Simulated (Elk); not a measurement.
# Elk on HoSi₂Au₂ (I4/mmm, 5 atoms in the cell)

The first run did not converge. Several remedies were tried. Method: DFT, PBEsol, all-electron FP-LAPW, Elk's shipped species files, default APW+lo basis.

Input as run:

```
tasks
  0

xctype
  22

spinpol
  .true.

reducebf
  0.7

rmtscf
  0.9

nempty
  8

swidth
  0.00367493

maxscl
  100

scale
  1.889726125

avec
   -2.1170750000    2.1170750000    5.0718300000
    2.1170750000   -2.1170750000    5.0718300000
    2.1170750000    2.1170750000   -5.0718300000

atoms
  3
  'Ho.in'
  1
  0.0000000000  0.0000000000  0.0000000000    0.0 0.0 -1.0
  'Si.in'
  2
  0.3881400000  0.3881400000  0.0000000000    0.0 0.0 0.0
  0.6118600000  0.6118600000  0.0000000000    0.0 0.0 0.0
  'Au.in'
  2
  0.2500000000  0.7500000000  0.5000000000    0.0 0.0 0.0
  0.7500000000  0.2500000000  0.5000000000    0.0 0.0 0.0

ngridk
  5 5 5
```

Output (repeated stretches shortened):

```
│ Self-consistent loop started │
│ Loop number : 1 │
 total energy                :     -51048.2936300
 total moment                :    7.017909196
│ Loop number : 2 │
 total energy                :     -51057.0970153
 total moment                :    7.038077850
RMS change in Kohn-Sham potential (target) :    1.758143379     (  0.1000000000E-05)
Absolute change in total energy (target)   :    8.803385301     (  0.1000000000E-03)
│ Loop number : 3 │
 total energy                :     -51079.7117681
 total moment                :    6.897901166
RMS change in Kohn-Sham potential (target) :    1.641915192     (  0.1000000000E-05)
Absolute change in total energy (target)   :    24.81559915     (  0.1000000000E-03)
│ Loop number : 4 │
   [... lines left out ...]
Absolute change in total energy (target)   :   0.7630025240E-02 (  0.1000000000E-03)
│ Loop number : 98 │
 total energy                :     -51289.1399511
 total moment                :    3.495409160
RMS change in Kohn-Sham potential (target) :   0.1032279478E-03 (  0.1000000000E-05)
Absolute change in total energy (target)   :   0.1704533958E-01 (  0.1000000000E-03)
│ Loop number : 99 │
 total energy                :     -51289.1110927
 total moment                :    3.491604936
RMS change in Kohn-Sham potential (target) :   0.7479766123E-04 (  0.1000000000E-05)
Absolute change in total energy (target)   :   0.2459699250E-01 (  0.1000000000E-03)
│ Loop number : 100 │
Reached self-consistent loops maximum

Energies :
 Fermi                       :     0.345911283463
 xc effective B-field        :    -0.173076553798
 external B-field            :      0.00000000000
 total energy                :     -51289.0725614
 (external B-field energy excluded from total)

Density of states at Fermi energy :    443.7767264
 (states/Hartree/unit cell)

Estimated indirect band gap :   0.1345846828E-03
   [... lines left out ...]
Estimated direct band gap   :   0.2204922875E-03
   [... lines left out ...]
  species :    2 (Si)
   atom    1                 :    11.67899119     (  0.4099045606E-02)
   atom    2                 :    11.67899119     (  0.4099045606E-02)
  species :    3 (Au)
   atom    1                 :    77.64542130     (  0.4459720447E-03)
   atom    2                 :    77.64542130     (  0.4459720447E-03)
 total in muffin-tins        :    243.3163281
 total calculated charge     :    252.9786212
 total charge                :    253.0000000
 error                       :   0.2137879955E-01

Moments :
 interstitial                :   0.1698169628E-02
 muffin-tins
  species :    1 (Ho)
   atom    1                 :    3.515594827
  species :    2 (Si)
   atom    1                 :  -0.6046745096E-02
   atom    2                 :  -0.6046745096E-02
  species :    3 (Au)
   atom    1                 :  -0.5943653923E-02
   atom    2                 :  -0.5943653923E-02
 total in muffin-tins        :    3.491614029
 total moment                :    3.493312199

│ Self-consistent loop stopped │
```

Question: Which changes of the SCF settings fix it?

Answer: Of the three changes tried, only one brought convergence: mixsdb: default → 3.

| change | ending | iterations | energy (eV/atom) | net moment (μB/atom) |
|---|---|---|---|---|
| mixtype: default → 0 | not converged | 100 | – | – |
| mixsdb: default → 12 | not converged | 100 | – | – |
| mixsdb: default → 3 | converged | 47 | -279129.6358 | 0.70 |

The starting cell comes from a database of computed structures (which also holds hypothetical and non-ambient phases and stackings), without a prior relaxation at this level. Spin-orbit coupling is off, so the moment is that of spin alone. With one Ho atom in the cell the order is ferromagnetic by construction, and the 4f shell is treated without a Hubbard U.
